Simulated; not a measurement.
Density of states of PbI2 (R-3m) below the valence band maximum, the program with r2SCAN+D4 with spin-orbit coupling, rigid bands; cell volume 131.0 Å³.

```json
[
 {"energy from edge (eV)": "0.006", "10⁻³ states/eV/cell": "51.4"},
 {"energy from edge (eV)": "0.031", "10⁻³ states/eV/cell": "139"},
 {"energy from edge (eV)": "0.056", "10⁻³ states/eV/cell": "214"},
 {"energy from edge (eV)": "0.081", "10⁻³ states/eV/cell": "295"},
 {"energy from edge (eV)": "0.106", "10⁻³ states/eV/cell": "388"},
 {"energy from edge (eV)": "0.131", "10⁻³ states/eV/cell": "511"},
 {"energy from edge (eV)": "0.156", "10⁻³ states/eV/cell": "1690"},
 {"energy from edge (eV)": "0.181", "10⁻³ states/eV/cell": "2760"},
 {"energy from edge (eV)": "0.206", "10⁻³ states/eV/cell": "5040"},
 {"energy from edge (eV)": "0.231", "10⁻³ states/eV/cell": "5620"},
 {"energy from edge (eV)": "0.256", "10⁻³ states/eV/cell": "4690"},
 {"energy from edge (eV)": "0.281", "10⁻³ states/eV/cell": "4260"},
 {"energy from edge (eV)": "0.319", "10⁻³ states/eV/cell": "3900"},
 {"energy from edge (eV)": "0.344", "10⁻³ states/eV/cell": "3740"},
 {"energy from edge (eV)": "0.369", "10⁻³ states/eV/cell": "3620"},
 {"energy from edge (eV)": "0.394", "10⁻³ states/eV/cell": "3520"},
 {"energy from edge (eV)": "0.419", "10⁻³ states/eV/cell": "3450"},
 {"energy from edge (eV)": "0.444", "10⁻³ states/eV/cell": "3390"},
 {"energy from edge (eV)": "0.469", "10⁻³ states/eV/cell": "3340"},
 {"energy from edge (eV)": "0.494", "10⁻³ states/eV/cell": "3300"},
 {"energy from edge (eV)": "0.519", "10⁻³ states/eV/cell": "3050"},
 {"energy from edge (eV)": "0.544", "10⁻³ states/eV/cell": "2860"},
 {"energy from edge (eV)": "0.569", "10⁻³ states/eV/cell": "2760"},
 {"energy from edge (eV)": "0.594", "10⁻³ states/eV/cell": "3960"}
]
```

Question: What effective density of states at 300 K does this give (∫ g(E) exp(−E/k_BT) dE, both spins, divided by the cell's size)?

Answer: 2.5e19 cm⁻³, a density-of-states mass of 0.99 mₑ, valleys and band degeneracy included.

Geometry: cell and atoms relaxed with r2SCAN+D4.

Formula and space group known from diffraction (Crystallography Open Database), not checked to be the room-temperature form: PbI2 (R-3m).
